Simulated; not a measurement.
Start of a relaxation of Al-slab on hBN (a run towards one local minimum of the spacing) (with B/N of the lower layer towards Al of the upper; layers strained to one cell):

```xyz
46
Lattice="7.5265 0.0000 0.0000 -3.7632 6.5181 0.0000 0.0000 0.0000 28.0630" Properties=species:S:1:pos:R:3 pbc="T T T"
B      0.0000     1.4485     9.5000
B     -1.2544     3.6212     9.5000
B     -2.5088     5.7939     9.5000
B      2.5088     1.4485     9.5000
B      1.2544     3.6212     9.5000
B      0.0000     5.7939     9.5000
B      5.0176     1.4485     9.5000
B      3.7632     3.6212     9.5000
B      2.5088     5.7939     9.5000
N      1.2544     0.7242     9.5000
N      0.0000     2.8969     9.5000
N     -1.2544     5.0696     9.5000
N      3.7632     0.7242     9.5000
N      2.5088     2.8969     9.5000
N      1.2544     5.0696     9.5000
N      6.2720     0.7242     9.5000
N      5.0176     2.8969     9.5000
N      3.7632     5.0696     9.5000
Al     0.5376     1.5519    11.6000
Al     0.0000     4.3454    11.6000
Al     3.2256     0.6208    11.6000
Al     2.6880     3.4142    11.6000
Al     2.1504     6.2077    11.6000
Al     5.3760     2.4831    11.6000
Al    -2.6880     5.2766    11.6000
Al     0.0000     0.0000    13.9209
Al    -0.5376     2.7935    13.9209
Al    -1.0752     5.5869    13.9209
Al     2.1504     1.8623    13.9209
Al     1.6128     4.6558    13.9209
Al     4.8384     0.9312    13.9209
Al     4.3008     3.7246    13.9209
Al     6.4512     1.2415    16.2419
Al    -1.6128     4.0350    16.2419
Al     1.6128     0.3104    16.2419
Al     1.0752     3.1039    16.2419
Al     0.5376     5.8973    16.2419
Al     3.7632     2.1727    16.2419
Al     3.2256     4.9662    16.2419
Al     0.5376     1.5519    18.5629
Al     0.0000     4.3454    18.5629
Al     3.2256     0.6208    18.5629
Al     2.6880     3.4142    18.5629
Al     2.1504     6.2077    18.5629
Al     5.3760     2.4831    18.5629
Al    -2.6880     5.2766    18.5629
```

All values below come from PBE+D3(BJ) (plane waves to 420 eV, PAW). Spin–orbit coupling is left out. Its k-point mesh 5×5×1, Fermi–Dirac width 0.05 eV. A dipole correction is on.

Held fixed: the whole cell; x and y of atoms 33, 34, 35, 36, 37, 38, 39, 40, 41, 42, 43, 44, 45, 46 are held; free forces relaxed under 0.02 eV/Å.

Q: What does it relax into, and how much energy is released?

A: The energy falls by 6.821 eV, and the end has space group P3, which the start had and the run cannot lower; the largest move of an atom within the cell is 0.843 Å (N10).

```xyz
46
Lattice="7.5265 0.0000 0.0000 -3.7632 6.5181 0.0000 0.0000 0.0000 28.0630" Properties=species:S:1:pos:R:3 pbc="T T T"
B     -0.0007     1.4485     8.6642
B     -1.2541     3.6215     8.6709
B     -2.5085     5.7944     8.6642
B      2.5082     1.4488     8.6725
B      1.2540     3.6213     8.6709
B      0.0001     5.7934     8.6709
B      5.0177     1.4478     8.6725
B      3.7638     3.6215     8.6725
B      2.5091     5.7933     8.6642
N      1.2540     0.7250     8.6571
N     -0.0003     2.8969     8.6615
N     -1.2542     5.0699     8.6615
N      3.7627     0.7242     8.6702
N      2.5090     2.8974     8.6702
N      1.2546     5.0693     8.6615
N      6.2716     0.7235     8.6571
N      5.0179     2.8965     8.6702
N      3.7641     5.0696     8.6571
Al     0.5381     1.5506    12.1898
Al     0.0000     4.3454    12.1890
Al     3.2333     0.6196    12.1831
Al     2.6831     3.4082    12.1831
Al     2.1513     6.2088    12.1898
Al     5.3732     2.4904    12.1831
Al    -2.6895     5.2768    12.1898
Al     0.0000     0.0000    14.4986
Al    -0.5386     2.7933    14.4976
Al    -1.0749     5.5879    14.4976
Al     2.1510     1.8614    14.4970
Al     1.6134     4.6550    14.4976
Al     4.8389     0.9322    14.4970
Al     4.2997     3.7245    14.4970
Al     6.4512     1.2415    16.7358
Al    -1.6128     4.0350    16.7349
Al     1.6128     0.3104    16.7358
Al     1.0752     3.1039    16.7349
Al     0.5376     5.8973    16.7349
Al     3.7632     2.1727    16.7357
Al     3.2256     4.9662    16.7358
Al     0.5376     1.5519    19.0504
Al     0.0000     4.3454    19.0505
Al     3.2256     0.6208    19.0504
Al     2.6880     3.4142    19.0504
Al     2.1504     6.2077    19.0504
Al     5.3760     2.4831    19.0504
Al    -2.6880     5.2766    19.0504
```
